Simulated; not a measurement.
# GaAs under load (space group P6_3mc): band-edge transport data

```
GaAs
1.0
    4.05005     0.00000     0.00000
   -2.02502     3.50744     0.00000
    0.00000     0.00000     6.53757
Ga As
2 2
Direct
  0.33333   0.66667   0.99910
  0.66667   0.33333   0.49910
  0.33333   0.66667   0.37590
  0.66667   0.33333   0.87590
```

Calculation: r2SCAN with spin-orbit coupling, rigid bands (plane waves, PAW). Condition of this run: biaxial stress in the c plane of -2.4 GPa (compression positive) (the target of the relaxation). Cell: cell and atoms relaxed with PBEsol, then loaded as said.

The band gap is 0.73 eV and the electron conductivity mass (300 K, dilute) is 0.103 (x), 0.103 (y), 0.75 (z) mₑ. The hole conductivity mass (300 K, dilute) comes out as 0.55 (x), 0.55 (y), 0.60 (z) mₑ. The effective density of states N_c (300 K) is 2.7e18 cm⁻³, the effective density of states N_v (300 K) is 1.1e19 cm⁻³ and the density-of-states mass, electrons is 0.23 mₑ. The density-of-states mass, holes is 0.57 mₑ and the Seebeck coefficient, n-type 1e19 cm⁻³, 300 K is -140 μV/K. The Seebeck coefficient, p-type 1e19 cm⁻³, 300 K comes out as 251 μV/K.

Rigid bands; masses and Seebeck coefficients take one relaxation time τ for all states and one kind of carrier; polarons and phonon drag are left out. Geometry: cell and atoms relaxed with PBEsol.
